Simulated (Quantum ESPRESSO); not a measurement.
A self-consistent single point of FeAl (Pm, 2 atoms in the cell) with Quantum ESPRESSO.

Method of the run: vdW-DF-cx, PSlibrary PAW (PBE) pseudopotentials (plane waves; Quantum ESPRESSO).

```xyz
2
Lattice="2.9100 0.0000 0.0000 0.0000 2.9100 0.0000 0.0000 0.0000 2.9100" Properties=species:S:1:pos:R:3 pbc="T T T"
Al     1.4552     1.4520     1.4395
Fe    -0.0002     0.0030     0.0155
```

Reference input (self-consistent single point, DFT, PBE, plane waves, PSlibrary PAW (PBE) pseudopotentials): ecutwfc = 55 Ry; ecutrho = 330 Ry; occupations = smearing; smearing = gaussian; degauss = 0.019992 Ry; potentials = {Al: Al.pbe-n-kjpaw_psl.1.0.0.UPF, Fe: Fe.pbe-n-kjpaw_psl.1.0.0.UPF}; K_POINTS = automatic 9 9 9 1 1 1; conv_thr = 1e-11 Ry. This run's input differs from it in these lines:

```diff
@@ -18,2 +18,3 @@
  degauss = 0.019992
+ input_dft = 'vdw-df-cx'
 /
```

Output, abridged:

```
     Self-consistent Calculation

     iteration #  1     ecut=    55.00 Ry     beta= 0.70

     Threshold (ethr) on eigenvalues was too large:
     Diagonalizing with lowered threshold

     total energy              =    -179.22487286 Ry
     estimated scf accuracy    <       0.08053465 Ry

     iteration #  2     ecut=    55.00 Ry     beta= 0.70

     total energy              =    -179.14663258 Ry
     estimated scf accuracy    <       0.86424264 Ry

     iteration #  3     ecut=    55.00 Ry     beta= 0.70

     total energy              =    -179.26224307 Ry
     estimated scf accuracy    <       0.00879373 Ry

   [... 6 blocks of this kind left out ...]

     iteration # 10     ecut=    55.00 Ry     beta= 0.70

     total energy              =    -179.26337280 Ry
     estimated scf accuracy    <          9.7E-11 Ry

     iteration # 11     ecut=    55.00 Ry     beta= 0.70
     End of self-consistent calculation

     Number of k-points >= 100: set verbosity='high' to print the bands.

     the Fermi energy is    10.8322 ev

!    total energy              =    -179.26337280 Ry
     estimated scf accuracy    <          7.8E-12 Ry
     smearing contrib. (-TS)   =      -0.00820475 Ry
     internal energy E=F+TS    =    -179.25516805 Ry

     convergence has been achieved in  11 iterations

     Forces acting on atoms (cartesian axes, Ry/au):

     atom    1 type  1   force =    -0.00008276    0.00164434    0.00845859
     atom    2 type  2   force =     0.00008276   -0.00164434   -0.00845859

     Total force =     0.012187     Total SCF correction =     0.000000

          total   stress  (Ry/bohr**3)                   (kbar)     P=      -96.31
  -0.00065319  -0.00000002  -0.00000009          -96.09       -0.00       -0.01
  -0.00000002  -0.00065335   0.00000181           -0.00      -96.11        0.27
  -0.00000009   0.00000181  -0.00065750           -0.01        0.27      -96.72

   JOB DONE.
```

The run converged in 11 iterations. Against the reference run the pressure goes from -6.38 to -9.63 GPa and the largest force hardly changes (0.224 to 0.222 eV/Å). The full log also holds: “c_bands:  2 eigenvalues not converged”.

The starting cell has typed, rounded lattice constants, without a prior relaxation at this level. Its atoms were displaced at random from the sites of space group no. 221. Spin polarisation is off. With a pressure of about -10 GPa the cell is away from its equilibrium volume at this level.

Cost on one core of a shared machine: roughly 3 min.
